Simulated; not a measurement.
YOF (space group R-3m, No. 166)

```
CELL_PARAMETERS angstrom
      1.90976     1.10260     6.37001
     -1.90976     1.10260     6.37001
      0.00000    -2.20520     6.37001
ATOMIC_POSITIONS crystal
  Y  0.74082 0.74082 0.74082
  Y  0.25918 0.25918 0.25918
  O  0.62181 0.62181 0.62181
  O  0.37819 0.37819 0.37819
  F  0.12992 0.12992 0.12992
  F  0.87008 0.87008 0.87008
```

Computed with Kohn–Sham DFT with the PBE functional, run with PAW and 420 eV plane waves, no SOC. Settings: 10×10×10 k-points, 0.05 eV Fermi–Dirac smearing.

```yaml
volume_per_atom: 13.41 Å³
density: 5.11 g/cm³
band_gap: 4.99 eV, direct at H₀–L (14 % along)
total_energy: -1743.613 eV/atom (σ→0; compares only within this code and set-up)
```

Stability against distortions was not tested.
